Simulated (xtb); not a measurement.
xtb 6.7.1, GFN2-xTB: W(NtBu)(S)(Me)2 (CC(C)(C)[N]=[W]([CH3])([CH3])=[S]), 24 atoms. The geometry is a generated start, not checked to be a minimum at this level.

| Quantity | Value |
|---|---|
| run flags | --grad |
| method | GFN2-xTB |
| --acc | 1 (default) |
| --etemp (K) | 300 (default) |
| basis functions | 63 |
| valence electrons | 56 |

```xyz
24

W      0.8253     1.4031    -0.4076
N     -0.2355     0.0430     0.0167
C     -0.4623    -1.3062     0.3538
C      0.9196    -1.9039     0.6940
C     -1.4034    -1.4122     1.5656
C     -1.0702    -2.0418    -0.8536
H      0.8388    -2.9568     0.9504
H      1.5790    -1.7873    -0.1701
H      1.3532    -1.3550     1.5322
H     -1.5742    -2.4550     1.8204
H     -0.9593    -0.9016     2.4179
H     -2.3573    -0.9396     1.3370
H     -1.2378    -3.0897    -0.6140
H     -2.0187    -1.5837    -1.1279
H     -0.3882    -1.9689    -1.7013
S      2.9424     0.8610    -0.4929
C      0.2758     2.0783    -2.4062
H      0.6719     3.1095    -2.5170
H     -0.8041     2.1241    -2.6177
H      0.7266     1.4856    -3.2175
C      0.6113     2.9155     1.1491
H      0.9134     2.5982     2.1587
H     -0.4155     3.3154     1.2452
H      1.2693     3.7679     0.8847
```

Charge 0 and multiplicity 1 are set for this test and not shown to be the ground state.

One run each on 1 thread. Values of broydamp tried: 0.02, 0.05, 0.1, 0.2, 0.4 (default), 0.6, 0.8, 1.

**Question.** How does the count of SCC iterations change with broydamp, and where is it least?

**Answer.** Fewest SCC iterations, within one of each other: 0.1 with 24, 0.2 with 25, 0.4 (default) with 24, 0.6 with 25. The count rises to 36 at 0.02. All converge to one solution.

```json
[
 {"broydamp": "0.02", "SCC iterations": "36", "end": "same solution"},
 {"broydamp": "0.05", "SCC iterations": "28", "end": "same solution"},
 {"broydamp": "0.1", "SCC iterations": "24", "end": "same solution"},
 {"broydamp": "0.2", "SCC iterations": "25", "end": "same solution"},
 {"broydamp": "0.4 (default)", "SCC iterations": "24", "end": "same solution"},
 {"broydamp": "0.6", "SCC iterations": "25", "end": "same solution"},
 {"broydamp": "0.8", "SCC iterations": "27", "end": "same solution"},
 {"broydamp": "1", "SCC iterations": "29", "end": "same solution"}
]
```
